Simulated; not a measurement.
P3N5 (C2/c, No. 15; cell taken from a computed entry), treated with PBEsol (PAW).

Numerical settings: plane-wave cutoff 520 eV, 8×8×4 k mesh (along the axes of the cell as run), Fermi–Dirac smearing 0.01 eV, scalar-relativistic PAW data made under PBE.

Cell (relaxed with PBEsol):

```
N5P3
1.0
    4.08140    -2.93484    -0.00080
    4.08140     2.93484    -0.00080
   -4.00875     0.00000     8.29832
P N
6 10
Cartesian
  1.07484   0.10487   6.22294
  3.07921  -0.10487   2.07378
  4.95687  -1.73698   0.46097
 -0.80283   1.73698   7.83575
  1.20155  -1.73698   3.68659
  2.95250   1.73698   4.61013
  2.50197   0.84577   0.82509
  1.65207  -0.84577   7.47164
  3.65645   0.84577   3.32248
  0.49760  -0.84577   4.97425
  2.39321   0.81246   5.74835
  1.76083  -0.81246   2.54837
 -0.24354   0.81246   6.69753
  4.39759  -0.81246   1.59919
  0.00000   0.00000   0.00000
 -2.00437   0.00000   4.14916
```

### Question
Give the computed band gap, smallest direct gap on the k points sampled and Γ–Γ gap.

### Answer

- band gap = 3.53 eV (indirect)
- smallest direct gap on the k points sampled = 3.79 eV
- Γ–Γ gap = 4.26 eV

Measured, for comparison: band gap 5.87 ± 0.2 eV (temperature not stated, not corrected to a static lattice, soft X-ray emission and absorption; as tabulated in Tolhurst et al. (2016), doi:10.1002/chem.201601149). Computed (rounded) less measured: band gap -2.34 eV.

Note: this cell isn't known to be the ambient phase, and symmetry holds it in the calculation.

Computed values are for the static lattice.

The result took roughly 4 core-minutes.
